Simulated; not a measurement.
Worked example: self-consistent single point of RbScS2O8 (P321, 12 atoms in the cell) in the unnamed code.

Method of the run: HSE06, default PAW files made with PBE (plane waves; the unnamed code).

```
RbSc(SO4)2
1.0
    5.06570     0.00000     0.00000
   -2.53285     4.38703     0.00000
    0.00000     0.00000     8.77903
Rb Sc S O
1 1 2 8
Direct
  0.00000   0.00000   0.50000
  0.00000   0.00000   0.00000
  0.33333   0.66667   0.21060
  0.66667   0.33333   0.78940
  0.09596   0.36174   0.15138
  0.63826   0.73422   0.15138
  0.26578   0.90404   0.15138
  0.36174   0.09596   0.84862
  0.73422   0.63826   0.84862
  0.90404   0.26578   0.84862
  0.33333   0.66667   0.37682
  0.66667   0.33333   0.62318
```

Reference input (self-consistent single point, DFT, HSE06, plane waves, default PAW files made with PBE): basis.ecutwfc = 420 eV; kpoints.mp_grid.grid = 4 4 2; hamiltonian.xc = hse06; hamiltonian.pseudopotentials = {kind: paw} (the program's default PAW files); scf.occupations.method = fixed. This run's input differs from it in these lines:

Unnamed-code input:
```diff
@@ -23,3 +23,3 @@
   mp_grid:
-    grid: [4, 4, 2]
+    grid: [3, 3, 2]
 hamiltonian:
```

Log, with long lists cut:

```
   [... inner SCF lines left out ...]
SCF 1 stopped early in 3 iterations: F = -11751.167322 eV  dr2 = 4.74e-4
Functional: x = pbe(κ = 0.804, μ = 0.2195149727645171) + 0.25 (exact − pbe) at short range (hse, ω = 0.20786987370883472 Å⁻¹), c = pbe(β = 0.06672455060314922); HSE06 as pw.x's `hse` composes it (authors' and Libxc's form: `xc: wpbeh`)
Exchange kernel: α = 0.2500, screened, ω = 0.2079 Å⁻¹, Wigner–Seitz truncation, v(0) = 1029.2954 eV·Å³, q-mesh 3×3×2, nearest image of the exchange supercell L = 15.20 Å, pair-density grid 24×24×45, without the augmentation charges, whose exchange [...]
   [... lines left out ...]
hybrid outer 2: dexx = +1.728e-6 eV, tail = 3.30e-8 eV, Δε = 1.37e-3 eV (about 3.07e-5 eV left of the loop's levels), ΔF = 1.59e-2 eV/Å (tail 1.52e-3)
Exchange kernel: α = 0.2500, screened, ω = 0.2079 Å⁻¹, Wigner–Seitz truncation, v(0) = 1029.2954 eV·Å³, q-mesh 3×3×2, nearest image of the exchange supercell L = 15.20 Å, pair-density grid 24×24×45, without the augmentation charges, whose exchange [...]
SCF 4 converged in 2 iterations: F = -11753.700160 eV  dr2 = 2.43e-10
hybrid outer 3: dexx = +1.237e-9 eV, tail = 5.85e-10 eV, Δε = 3.98e-5 eV (about 5.86e-6 eV left of the loop's levels), ΔF = 2.11e-4 eV/Å (tail 1.96e-4)
hybrid SCF converged: 3 outer / 15 inner (+3 warm-up), last move |dexx| = 1.24e-9 eV, tail = 5.85e-10 eV
Stability not checked (fock_operator)
Free energy (F): -11753.700160 eV
Frozen-core exchange: fock
Internal energy: -11753.700160 eV  (E = F + TS)
E sigma→0 (E₀):  -11753.700160 eV
Fermi energy:    1.067229 eV
--- Forces (eV/Å), atoms counted from 1 ---
  atom   1  Rb     0.00000000     0.00000000     0.00000000
  atom   2  Sc    -0.00000000     0.00000000     0.00000000
  atom   3  S     -0.00000000     0.00000000    -0.08570914
  atom   4  S      0.00000000    -0.00000000     0.08570914
   [... lines left out ...]
  atom  12  O      0.00000000    -0.00000000     0.93063150
--- Stress (GPa, compression-positive) ---
       -4.195574       0.000000      -0.000000
        0.000000      -4.195574       0.000000
       -0.000000       0.000000      -4.342931
  P = ⅓ Tr σ = -4.2447 GPa (-42.447 kbar)
  The stress holds the Pulay correction. Without it, at fixed plane waves, as pw.x and ABINIT print it: P = -4.6058 GPa
```

The run converged, with 18 iterations in all over 4 SCF loops. Against the reference run the free energy hardly moves (within 1 meV/atom), the pressure stays at -4.24 GPa, the largest force stays at 0.931 eV/Å and the gap on the mesh goes from 6.353 to 6.364 eV.

The starting cell comes from a database of computed structures (which also holds hypothetical and non-ambient phases and stackings), without a prior relaxation at this level. Its lattice was rescaled by a random factor within 2.5 % of one. With a pressure of about -4 GPa the cell is away from its equilibrium volume at this level. The unnamed code's pressure includes its estimate of the finite-basis (Pulay) stress.

Cost on one core of a shared machine: roughly 60 s.
